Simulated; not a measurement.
**(Ga,Zn)(P,S): GaZn3PS3**

A 16-atom cell of (Ga,Zn)(P,S) started in the zinc blende structure, site fractions Ga 0.250, Zn 0.750, P 0.250, S 0.750, short-range order -0.11 among the nearest mixed sites (0 is random, a negative value favours unlike neighbours), space group Imm2 at the end, an ordered arrangement that its symmetry holds.

The mixing enthalpy is taken against the end members in the zinc blende type, relaxed in the same cell and mesh.

Values marked by level come from PBE (plane waves to 420 eV, PAW); HSE06 (plane waves to 420 eV, PAW). Geometries and values that name no level are of the first. No spin–orbit coupling; PBE gaps are too small against experiment. Its k-point mesh 4×4×4, Fermi–Dirac width 0.01 eV. HSE06 ran on meshes of its own (3×3×3); its edges and gaps are taken over the mesh and over extra points off it, mostly where PBE has its edges.

The volume per atom comes out as 20.59 Å³ and the S–Zn bonds (within 1.22 times the sum of covalent radii) is 2.407 Å on average, from 2.343 to 2.475 (18). The P–Zn bonds (within 1.22 times the sum of covalent radii) is 2.289 Å on average, from 2.259 to 2.345 (6) and the Ga–S bonds (within 1.22 times the sum of covalent radii) is 2.384 Å on average, from 2.354 to 2.444 (6). The Ga–P bonds (within 1.22 times the sum of covalent radii) is 2.341 Å on average, from 2.341 to 2.341 (2). The mixing enthalpy per site of the first mixed sublattice is 167 meV. The departure of the mean lattice parameter from Vegard's line is +0.4 % and the PBE gap over the mesh and listed points off it is 0.34 eV. The HSE06 gap (3×3×3 mesh) is 1.24 eV.

```xyz
16
Lattice="0.0000 5.5098 5.5098 5.4595 0.0164 5.4934 5.4595 5.4934 0.0164" Properties=species:S:1:pos:R:3 pbc="T T T"
Zn    -0.0140     0.0602     0.0602
Zn     2.6602     2.8036    -0.0487
Zn     2.6602    -0.0487     2.8036
Zn     5.5571     2.8119     2.8119
Zn    -0.0140     2.6947     2.6947
Ga     2.7364     5.5781     2.6867
Ga     2.7364     2.6867     5.5781
Zn     5.5571     5.4529     5.4529
S      1.4078     1.3775     1.3775
S      4.0870     4.1301     1.4137
S      4.0870     1.4137     4.1301
P      6.8273     4.1324     4.1324
S      1.3976     4.1324     4.1324
S      4.0870     6.8511     4.1347
S      4.0870     4.1347     6.8511
P      6.7343     6.8873     6.8873
```
